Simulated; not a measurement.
```xyz
8
Lattice="4.4619 0.0000 0.0000 0.0000 5.2122 0.0000 0.0000 0.0000 3.2400" Properties=species:S:1:pos:R:3 pbc="T T T"
In     2.2309     2.6061     1.6200
In     0.0000     0.0000     0.0000
H      2.2309     0.0000     1.6200
H      0.0000     2.6061     0.0000
O      1.2443     4.5203     1.6200
O      3.2175     0.6919     1.6200
O      3.4753     3.2981     0.0000
O      0.9866     1.9142     0.0000
```

A single point on InHO2 with a change (pressure 7.5 GPa), its geometry relaxed with PBEsol.

The values are results of PBEsol/PAW, with spin-orbit coupling, not measurements. k-mesh 7×6×10 (Γ-centred); smearing 0.05 eV (Fermi–Dirac).

Task: What valence-band top at Γ (three highest Kramers pairs, from the VBM) does the calculation give?

Result: 0.00, -0.09, -0.18 eV.

Task: Estimate the gap character.

Result: Direct at Γ.

Single points use the geometry relaxed with PBEsol. Load acts through the strain it causes; cell and atoms are relaxed under it. No phonon test of stability was made. Competing high-pressure phases were not computed. The cell was made from InHO2 (space group Pnnm, No. 58; a cell from a computed database, its experimental status unchecked) by this change: pressure 7.5 GPa.
